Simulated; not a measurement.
**A computed series for KMgF3: response to strain**

Take KMgF3 in the cubic perovskite structure (space group Pm-3m, No. 221; a = 3.991 Å) as the base. Axes: x, y, z lie along the cube axes.

Strains are applied to the cell and any free atomic positions relax; under biaxial strain the out-of-plane vector relaxes too.

Computed with Kohn–Sham DFT with the PBEsol functional, run with PAW and 420 eV plane waves, no SOC.

Notes on the quantities. energy relative to the base: free energy F.

```csv
change,energy relative to the base,gap character,volume per atom,smallest direct gap,band gap
base,0 meV/atom,"indirect, R → Γ",12.72 Å³,7.44 eV,7.12 eV
"biaxial strain −2.53 %, plane normal [110], relaxed out of plane",+8.2 meV/atom,"indirect, T → Γ",12.28 Å³,7.59 eV,7.35 eV
"biaxial strain −0.95 %, plane normal [111], relaxed out of plane",+1.1 meV/atom,"indirect, T → Γ",12.55 Å³,7.51 eV,7.21 eV
isotropic strain −1.62 %,+7.2 meV/atom,"indirect, R → Γ",12.11 Å³,7.81 eV,7.49 eV
isotropic strain −1.34 %,+4.9 meV/atom,"indirect, R → Γ",12.21 Å³,7.74 eV,7.42 eV
```

No phonon test of stability was made. k-point labels follow each cell's own Brillouin zone.
